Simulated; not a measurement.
System: PbI2 (R-3m, No. 166, 6 atoms in the cell; start mp-569595). Method: PBE-D4 (PAW).

Run with plane-wave cutoff 500 eV, 10×10×10 k mesh, gaussian smearing 0.02 eV, scalar-relativistic PAW data made under PBE.

Cell (relaxed at this level):

```yaml
crystal:
  lattice:
    - [2.27351, 1.31261, 13.99761]
    - [-2.27351, 1.31261, 13.99761]
    - [0.00000, -2.62522, 13.99761]
  atoms:
    - { symbol: Pb, position: [0.58290, 0.58290, 0.58290] }
    - { symbol: Pb, position: [0.41710, 0.41710, 0.41710] }
    - { symbol: I, position: [0.12885, 0.12885, 0.12885] }
    - { symbol: I, position: [0.87115, 0.87115, 0.87115] }
    - { symbol: I, position: [0.29467, 0.29467, 0.29467] }
    - { symbol: I, position: [0.70533, 0.70533, 0.70533] }
```

### Question
What does this level give for the band gap?

### Answer

* **band gap**: 2.19 eV (on the SCF k mesh)

Note: the relaxation could not lower the start's symmetry, so the cell can be a saddle point above a distorted one.

Spin–orbit coupling is not included; with these elements it can move the gap by several tenths of an eV or more.

A start named mp-… is a Materials Project structure, which need not be a measured phase.

The program is a first-principles code.
